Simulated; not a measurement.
**Mg on the 1x1 (100) surface of rock-salt TaC (cut with top plane C + Ta), one in a 2x2 cell, started at the site 'hollow C-C-Ta-Ta'**

Host crystal: rock-salt TaC, a metal or without a clear band gap (PBE).

Method: PBE (plane waves to 420 eV, PAW).

Model: 33-atom slab, 6.8 Å thick at the start under the adsorbate (thin: gaps and levels are the slab's own), 5x5x1 mesh, Fermi-Dirac 0.1 eV, dipole correction, 16 atoms held, the rest relaxed; symmetry of the start imposed; no spin, no spin-orbit, no U, no dispersion correction. At the end it is bonded to 2 Ta. In PBE this state lies 0.10 eV over the lowest of the starts that converged ('top C').

- adsorption energy against an atom of hcp Mg: 0.90 eV
- work function of the top face: 3.51 eV
- change of the work function: 0.003 eV
- change of the step from the bottom to the top vacuum level, against the clean slab: -0.073 eV
- energy released by relaxation: 0.053 eV
- height of the binding atom over the mean of the host atoms within 0.3 Å of the top one: 2.492 Å
- nearest host atoms of the binding atom: C at 2.88 Å, C at 2.88 Å, Ta at 3.02 Å
- largest move of a host atom: 0.03 Å
- cost: about 8 core-minutes (a rough figure)

A negative adsorption energy means that the adsorbate is more stable on the surface than in its reference.
